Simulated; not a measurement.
Consider this model of amorphous Ge22O40. The frame is taken from the quench, at a set temperature of 300 K (mean kinetic temperature of the stretch 315 K), run with the CHGNet potential and a short-range wall. O atoms were pushed apart under 1.9 Å during the dynamics, to hinder bonds among them. The volume is set by the preparation, not predicted. It is a model cell: composition and starting density were chosen by hand, and all elements were melted together. Formal charges leave 8 electrons over. The stretch lasted under a few ps.

```
Ge11O20
1.0
    9.94060     0.00000     0.00000
    0.00000     9.94060     0.00000
    0.00000     0.00000     9.94060
Ge O
22 40
Cartesian
  0.17338   4.91850   3.39111
  7.71572   6.52685   7.96416
  8.72236   9.69837   0.30562
  5.43302   7.02588   0.53569
  1.07834   2.51880   6.88379
  3.87438   7.81200   6.08293
  2.63549   0.04413   8.21698
  3.52755   4.39449   9.71972
  9.47180   1.71293   2.51487
  2.08625   7.22292   3.70719
  3.83203   1.85396   2.01287
  9.42521   3.68704   9.28651
  5.27517   0.42948   6.77461
  2.81282   8.91420   1.21672
  9.12089   7.14494   5.12888
  6.53872   1.98682   0.88248
  7.24027   1.84658   4.00021
  3.77360   2.84152   5.11146
  1.15179   5.89906   7.94539
  5.09623   4.90834   6.98595
  8.42268   1.26729   7.59064
  8.20231   7.08408   2.20556
  9.18687   5.65880   2.12222
  3.51422   2.92090   3.38224
  9.39721   5.40938   4.99858
  3.81150   6.21670   6.94770
  3.68880   7.60736   4.34107
  4.40655   0.38499   8.33520
  7.01875   0.20807   0.64741
  4.40851   3.80727   8.22632
  3.47871   2.86903   0.59761
  9.88407   0.80876   1.09638
  7.77057   2.66550   2.30791
  9.16265   5.99427   8.64916
  6.81346   5.31202   7.01886
  7.95392   2.64799   8.71034
  0.51423   3.18488   2.92214
  5.49136   1.32657   2.37897
  4.67598   5.44661   0.53015
  4.53837   8.48742   0.95986
  6.41474   7.32503   8.96702
  1.92464   7.72413   2.00941
  1.96758   5.15221   9.59657
  4.16084   1.23921   5.67050
  2.61932   8.82112   6.83640
  6.89887   1.09116   6.72549
  8.25198   7.77280   3.75858
  2.11825   3.14102   5.65636
  1.87804   1.66687   8.25635
  8.66117   0.68379   3.80010
  1.81416   5.48482   3.47916
  2.80339   0.51050   2.02598
  0.92905   7.73950   4.91242
  5.02805   3.96586   5.48176
  6.52130   6.71757   1.87361
  0.33411   3.95336   7.59857
  9.17212   9.82750   8.49335
  5.47830   8.68117   6.14185
  8.88867   8.02711   0.91052
  2.10985   8.98797   9.56559
  8.36299   7.71516   6.64820
  9.64393   1.64988   6.28169
```

Level of theory: PBE, scalar-relativistic without spin-orbit coupling (plane waves to 420 eV, PAW). Sampling: the zone centre alone; Fermi-Dirac width 0.02 eV; no spin polarisation.

Q: What static pressure (without the ions' kinetic part) does the frame have on this sampling and cutoff?

A: 16.5 kbar

Q: What forces act on the atoms?

A: 
| atom | Fx | Fy | Fz |
|---|---|---|---|
| Ge1 | 0.11 | -1.73 | 0.31 |
| Ge2 | -1.76 | 1.90 | -1.25 |
| Ge3 | -2.09 | -1.25 | -0.17 |
| Ge4 | 0.94 | 0.28 | -0.22 |
| Ge5 | 1.00 | 0.07 | 0.32 |
| Ge6 | 1.07 | 0.56 | 0.75 |
| Ge7 | 1.27 | -0.28 | -0.42 |
| Ge8 | 0.29 | -0.43 | -0.77 |
| Ge9 | -1.67 | 1.86 | 1.30 |
| Ge10 | -0.27 | -0.79 | -0.20 |
| Ge11 | 1.85 | 2.35 | 0.91 |
| Ge12 | -0.41 | 0.64 | 1.24 |
| Ge13 | 0.05 | -0.94 | 0.33 |
| Ge14 | 2.20 | 0.57 | -1.13 |
| Ge15 | 0.87 | 0.95 | 1.04 |
| Ge16 | -0.89 | 0.65 | -0.43 |
| Ge17 | -1.42 | 0.19 | 0.16 |
| Ge18 | -0.76 | -0.47 | -1.36 |
| Ge19 | -0.01 | -0.35 | 0.72 |
| Ge20 | -0.66 | -0.25 | 0.42 |
| Ge21 | -0.29 | 0.41 | 0.44 |
| Ge22 | -1.12 | 0.14 | -1.72 |
| O23 | 0.18 | -0.88 | -0.47 |
| O24 | -0.26 | 0.18 | 0.27 |
| O25 | -0.24 | -1.27 | -0.47 |
| O26 | 0.77 | 0.36 | -0.36 |
| O27 | -0.36 | -0.14 | -0.26 |
| O28 | 0.14 | 0.13 | 0.03 |
| O29 | 1.93 | -0.40 | -0.49 |
| O30 | -0.05 | 0.77 | -0.44 |
| O31 | -0.27 | -1.15 | 0.68 |
| O32 | 1.25 | 0.61 | 0.02 |
| O33 | 1.82 | -0.89 | 0.16 |
| O34 | 1.37 | -1.32 | 1.24 |
| O35 | -0.22 | -0.12 | 0.06 |
| O36 | 1.38 | -0.88 | -1.03 |
| O37 | -0.34 | -0.46 | 0.22 |
| O38 | -0.49 | 0.07 | -0.23 |
| O39 | 0.38 | 0.70 | 0.44 |
| O40 | -0.31 | -0.36 | -0.12 |
| O41 | 0.33 | -0.27 | -0.25 |
| O42 | -1.02 | -0.90 | 1.37 |
| O43 | -0.69 | 0.42 | -1.08 |
| O44 | 0.27 | -0.67 | 0.03 |
| O45 | -0.61 | 0.36 | 0.17 |
| O46 | -0.06 | -0.24 | -0.14 |
| O47 | -0.39 | 0.97 | 1.31 |
| O48 | -0.03 | 0.42 | -0.01 |
| O49 | -0.33 | -0.58 | -0.64 |
| O50 | 1.14 | 0.81 | -0.99 |
| O51 | 0.90 | 0.08 | -0.01 |
| O52 | -1.66 | -1.11 | 0.36 |
| O53 | -1.21 | 0.51 | 0.38 |
| O54 | 0.55 | 0.92 | 0.32 |
| O55 | 0.27 | -0.12 | 0.43 |
| O56 | 0.38 | 0.37 | 0.02 |
| O57 | -0.54 | 0.39 | 0.27 |
| O58 | -1.08 | 0.06 | 0.36 |
| O59 | 0.66 | 1.06 | -0.87 |
| O60 | -0.68 | 0.23 | -0.74 |
| O61 | 0.05 | -0.97 | -0.17 |
| O62 | -1.20 | -0.79 | 0.36 |
(forces in eV/Å)
